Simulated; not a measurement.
Take SnSe2 in the CdI2 type structure (space group P-3m1, No. 164; layered, stacked along the Cartesian z axis) as the base.

```xyz
3
Lattice="3.7936 0.0000 0.0000 -1.8968 3.2854 0.0000 0.0000 0.0000 5.7438" Properties=species:S:1:pos:R:3 pbc="T T T"
Sn     0.0000     0.0000     0.0000
Se     0.0000     2.1903     1.5854
Se     1.8968     1.0951     4.1584
```

Cartesian axes are those of the cell as printed.

Calculations: DFT with PBEsol-D3(BJ), PAW potentials and a 420 eV plane-wave cutoff, spin-orbit coupling left out.

Before the change:

* **Pressure**: 0.0 GPa
* **Band gap**: zero

The change: the cell is compressed by 1.00 % along z with no lateral relaxation; the atoms relax in the strained cell.

Task: What does the calculation give for the pressure after the change?

Result: The pressure (mean of the normal stresses, compression positive) goes from zero to 0.4 GPa.

Task: How does this affect the band gap?

Result: The band gap is still zero.

Task: Estimate the effect on the largest internal atomic displacement.

Result: The largest internal atomic displacement is 0.014 Å.

Task: How does this affect the energy relative to the base?

Result: The energy grows by 0.3 meV/atom.

A case with no gap was solved on a k-mesh chosen for an insulator, which is coarse for it. Stability against distortions was not tested. All final runs are without spin polarisation. Gaps under 0.05 eV, about the width of the smearing, are given as zero. The zero or small gap of SnSe2 can change with the level of theory.
